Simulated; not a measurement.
Ir: energy against volume

Ir (fcc, Fm-3m, 14.508 Å³/atom at rest, cube axes along x, y and z) under an equal strain ε along all three axes. PBE in a plane-wave DFT program (PAW, default set), 420 eV, 29×29×29 Γ-centred mesh, Fermi-Dirac smearing 0.10 eV; ions are relaxed within the symmetry of each cell.

Here V stands for volume and E for E less E0.

```csv
volume (Å³/atom),E less E0 (meV/atom),pressure (GPa)
13.655,59.70,24.50
13.865,32.54,17.63
14.077,13.86,11.28
14.291,3.17,5.41
14.508,0.00,0.00
14.727,3.90,-4.99
14.947,14.45,-9.58
15.170,31.24,-13.80
15.396,53.89,-17.66
15.853,?,?
```

Problem. Using the third-order Birch-Murnaghan form, a cubic in V^(-2/3), estimate the missing E at V = 15.853 from the other rows, showing the fit.

Solution. With u = V^(-2/3) - 0.168, the rows have u = 0.007041, 0.005269, 0.003525, 0.001808, 0.000111, -0.001560, -0.003197, -0.004816, -0.006417. Least squares gives E = 0.050 - 546.71·u + 1250593·u² + 4331854·u³. Residuals (row less fit): -0.012, 0.018, 0.008, -0.005, -0.005, -0.030, 0.012, 0.035, -0.020; standard error 0.025 (degrees of freedom: 5). Its minimum lies at u = 0.000218, so V0 = (0.168218)^(-3/2) = 14.49. There d²E/du² = 2507000, so B0 = (4/9) × 14.49^(-7/3) × 2507000 × 0.160218 = 349 GPa (the last factor turns the table's units into GPa). At the withheld row, u = -0.009538, so E = 0.050 - 546.71 × (-0.009538) + 1250593 × (-0.009538)² + 4331854 × (-0.009538)³ = 115.277 meV/atom. The calculation gives 115.30 meV/atom, 0.023 meV/atom above the prediction (0.0 % of the range of E in the table). The row lies outside the fitted rows, so this is an extrapolation. From the scatter of the fitted rows alone, a prediction at this place has a standard error of 0.102 meV/atom, so the miss is 0.2 times that.

In a metal these values are sensitive to mesh and smearing; energies are taken to zero smearing, stresses follow the free energy. Other structures, which can take over under pressure, weren't tried. Rows are the converged runs of the series near zero and its far end; series whose fitted rows scatter by over a few per cent of the range, as at a crossing or softening among them, aren't shown in this form.
